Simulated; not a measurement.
The reference is Mg2Ge in the anti-fluorite structure (space group Fm-3m, No. 225; a = 6.421 Å). Axes: x, y, z lie along the cube axes.

Level of theory: PBE, PAW, 420 eV (no spin-orbit coupling), earlier PAW set.

Strains are applied to the cell and any free atomic positions relax; under stress the whole cell relaxes.

One change was made to it. Results:

The band gap becomes zero (base: 0.17 eV); the energy goes up by 6.9 meV/atom.

Problem. Name the change that was made.
A) uniaxial stress, 5 GPa tension along z
B) strain tensor (xx, yy, zz, yz, xz, xy) = (−0.14, +1.18, +1.03, −1.09, +0.08, +1.85) %
C) isotropic strain −5.76 %

Solution. B, strain tensor (xx, yy, zz, yz, xz, xy) = (−0.14, +1.18, +1.03, −1.09, +0.08, +1.85) %. For comparison, the energy relative to the base in the other runs: isotropic strain −5.76 % gives +123 meV/atom; uniaxial stress, 5 GPa tension along z gives +19 meV/atom.

The mesh was chosen for an insulator and is coarse for the gapless case. Stability under load was not tested beyond the relaxation. All final runs are without spin polarisation. Gaps under 0.05 eV, about the width of the smearing, are given as zero. A zero or small gap of Mg2Ge can be the functional's error rather than a property of the material.
